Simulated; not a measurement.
LiF (rock salt), {110} plane, cut in the gap of 1.44 Å between FLi and FLi layers, slip along <001>. One fault in a tilted cell, atoms relaxed along the normal alone, height held. The relaxation kept the symmetry of its start, so a lower minimum of less symmetry isn't excluded. Γ-centred 7×9×2 mesh, Fermi-Dirac smearing of 0.05 eV. On the geometry relaxed with PBE (plane waves, PAW), PBE's highest fault energy of the shifts 1/6, 1/3, 1/2 and 2/3 is 2.49 J/m². Spin-orbit coupling is left out.

**Question.** What does r2SCAN give on the same geometry, and which way does PBE differ? What does the single point cost against one with a GGA (PBEsol)?

**Answer.** 2.40 J/m²: PBE lies above it by 4 %. The others differ from it by -18 % (LDA), -4 % (PBEsol). A single point costs under twice PBEsol's. r2SCAN is a yardstick, not the exact value, and runs at PBE's lattice, where the bulk stands at -8.1 GPa in LDA, -3.0 GPa in PBEsol, -4.0 GPa in r2SCAN.
